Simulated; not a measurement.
Start of a relaxation of (AlSb)4/(GaSb)5 zinc blende (111) superlattice on InP:

```xyz
18
Lattice="4.2144 0.0000 0.0000 -2.1072 3.6497 0.0000 0.0000 0.0000 33.3050" Properties=species:S:1:pos:R:3 pbc="T T T"
Al     0.0000     0.0000     0.0000
Sb     0.0000     0.0000     2.7795
Al     0.0000     2.4332     3.7060
Sb     0.0000     2.4332     6.4855
Al     2.1072     1.2166     7.4120
Sb     2.1072     1.2166    10.1915
Al     0.0000     0.0000    11.1180
Sb     0.0000     0.0000    13.8975
Ga     0.0000     2.4332    14.8216
Sb     0.0000     2.4332    17.5937
Ga     2.1072     1.2166    18.5178
Sb     2.1072     1.2166    21.2899
Ga     0.0000     0.0000    22.2140
Sb     0.0000     0.0000    24.9861
Ga     0.0000     2.4332    25.9102
Sb     0.0000     2.4332    28.6823
Ga     2.1072     1.2166    29.6064
Sb     2.1072     1.2166    32.3785
```

Level of theory: PBE (plane waves to 420 eV, PAW). No spin–orbit coupling. Its k-point mesh 9×9×1, Fermi–Dirac width 0.01 eV.

Held fixed: cell quantities a, b, angles; free forces relaxed under 0.02 eV/Å.

What does it relax into, and how much energy is released?

The energy falls by 0.210 eV, and the end has space group P3m1, which the start had and the run cannot lower.

```xyz
18
Lattice="4.2144 0.0000 0.0000 -2.1072 3.6497 0.0000 0.0000 0.0000 32.9779" Properties=species:S:1:pos:R:3 pbc="T T T"
Al     0.0000     0.0000     0.0188
Sb     0.0000     0.0000     2.7054
Al     0.0000     2.4332     3.7000
Sb     0.0000     2.4332     6.3843
Al     2.1072     1.2166     7.3784
Sb     2.1072     1.2166    10.0632
Al     0.0000     0.0000    11.0585
Sb     0.0000     0.0000    13.7454
Ga     0.0000     2.4332    14.7277
Sb     0.0000     2.4332    17.4007
Ga     2.1072     1.2166    18.3767
Sb     2.1072     1.2166    21.0523
Ga     0.0000     0.0000    22.0294
Sb     0.0000     0.0000    24.7052
Ga     0.0000     2.4332    25.6824
Sb     0.0000     2.4332    28.3575
Ga     2.1072     1.2166    29.3324
Sb     2.1072     1.2166    32.0081
```
